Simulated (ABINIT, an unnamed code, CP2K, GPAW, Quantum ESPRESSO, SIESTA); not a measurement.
## Code comparison for InN (P6_3mc, 4 atoms in the cell)

Self-consistent single point.

```
InN
1.0
    3.55879     0.00000     0.00000
   -1.77939     3.08200     0.00000
    0.00000     0.00000     5.74575
In N
2 2
Cartesian
  1.77939   1.02733   2.87563
  0.00000   2.05467   0.00276
  1.77939   1.02733   5.05350
  0.00000   2.05467   2.18063
```

All programs got the same cell, k-point mesh and kind of occupations (in the unnamed code's words: kpoints.mp_grid.grid = 7 7 4; scf.occupations.method = fermi_dirac; scf.occupations.width = 0.1 eV); potentials, basis and cutoffs are each program's usual ones.

| code | model | pressure (GPa) | largest force (eV/Å) | k-points | cutoff |
|---|---|---|---|---|---|
| unnamed code | PBE, default PAW files | 2.14 | 0.002 | 24 | default |
| GPAW | PBE, GPAW PAW datasets PBE (gpaw-data 1.0.1) | – | 0.003 | 24 | 950 eV |
| Quantum ESPRESSO | PBE, PseudoDojo standard norm-conserving (PBE) pseudopotentials | 2.86 | 0.003 | 24 | 85 Ry |
| CP2K | PBE, GPW, DZVP-MOLOPT-PBE-GTH basis, GTH-PBE potentials (POTENTIAL_UZH) | 4.66 | 0.020 | 99 | grid 500 Ry |
| SIESTA | GGA PBE, numerical atomic orbitals DZP, PseudoDojo PBE standard norm-conserving potentials (rewritten from UPF to PSML) | 4.29 | 0.006 | 102 | grid 400 Ry |
| ABINIT | PBE, PAW (JTH v2.0 PBE PAW) | 1.90 | 0.000 | 24 | 707 eV |

A dash marks a value that a program does not give, or that is left out as unsure.

No clean gap comes from the unnamed code, GPAW, Quantum ESPRESSO, CP2K, SIESTA and ABINIT: levels at the Fermi energy touch, overlap or are partly filled at this smearing.

The spread over the programs that give each value: pressure within 2.76 GPa; largest force within 0.020 eV/Å.

The starting cell comes from a database of computed structures (which also holds hypothetical and non-ambient phases and stackings), without a prior relaxation at this level. Its lattice was rescaled by a random factor within 2.5 % of one. On the unnamed code's run: The run gives no clean gap (levels at the Fermi energy touch, overlap or are partly filled at this smearing), which alone does not show that the compound is a metal.

Question: Why do the programs differ, and what cannot be compared?

Answer: Differences of this kind can come from the potentials, where these differ, and from what each basis and cutoff leave unconverged. The zero of total energies and Fermi levels follows the potentials and each program's conventions, so they are not compared here. CP2K and SIESTA use small atom-centred bases, whose incompleteness enters pressures, forces and empty levels differently from a plane-wave cutoff. The unnamed code's pressure is given at a fixed set of plane waves, as the other plane-wave codes print theirs; with its correction for the finite basis it is 2.51 GPa (the shift of 0.37 GPa shows how far the cutoff is from converged). The pressure of GPAW is left out: its cutoff lies under the one at which its stress was checked. The programs reduce the same mesh by symmetry to different extents, which changes the work and not the result. In the pressure, CP2K (by 2.52) and SIESTA (by 2.15) lie more than 1 GPa from the median of the plane-wave programs.

Left out of this page: Elk and FLEUR (not drawn, or without a comparable value).

Keys are those of the unnamed code.
